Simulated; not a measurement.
Antifluorite Be₂C

These are r²SCAN (PAW) values and carry that method's errors.

Settings: plane-wave cutoff 560 eV, 14×14×14 k mesh, Fermi–Dirac smearing 0.01 eV, scalar-relativistic PAW data made under PBE.

Cell (relaxed at this level):

```cif
data_CBe2
_chemical_formula_sum 'Be2 C1'
_space_group_name_H-M_alt 'P 1'
_space_group_IT_number 1
_cell_length_a 3.05540
_cell_length_b 3.05540
_cell_length_c 3.05540
_cell_angle_alpha 60.000
_cell_angle_beta 60.000
_cell_angle_gamma 60.000
loop_
_space_group_symop_operation_xyz
  'x, y, z'
loop_
_atom_site_label
_atom_site_type_symbol
_atom_site_fract_x
_atom_site_fract_y
_atom_site_fract_z
_atom_site_occupancy
Be1 Be 0.25000 0.25000 0.25000 1
Be2 Be 0.75000 0.75000 0.75000 1
C1 C 0.00000 0.00000 0.00000 1
```

```yaml
bulk_modulus: 207 GPa
band_gap: 1.53 eV (indirect)
smallest_direct_gap_on_the_k_points_sampled: 4.65 eV
pressure derivative B′ of the bulk modulus: 3.5
```

The program is a quantum-chemistry and plane-wave code.
